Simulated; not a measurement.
For TiS2 (Fd-3m, No. 227, 12 atoms in the primitive cell; start mp-9027; a measured phase of this formula has another space group), LDA (plane waves, PAW) gives:

* **equilibrium lattice constant a**: 9.500 Å
* **cohesive energy**: 6.10 eV/atom

**Question.** What does PBEsol (plane waves, PAW) give for the same quantities?

**Answer.** 
- lattice constant a: 9.618 Å (increases by 1.2 %)
- cohesive energy: 5.53 eV/atom (shrinks by 0.57 eV/atom)

Changes are worked out from the printed values. The cohesive energies are taken against free atoms. The Ti atom ended with a moment of 3.3 μB under LDA (fractional occupations) and 4.0 μB under PBEsol, not in the triplet (2 μB) that is the real atom's ground state, so part of the change in cohesive energy can come from the atom.

Unless a cell is named, each level is at its own relaxed cell (LDA 17.86, PBEsol 18.54 Å³/atom).

Caveats: the relaxation could not lower the start's symmetry, so the cell can be a saddle point above a distorted one (LDA, PBEsol). The program's density-functional and Hartree–Fock values are scalar-relativistic unless marked +SOC, with PAW data made under PBE.

A start named mp-… is a Materials Project structure, which need not be a measured phase.
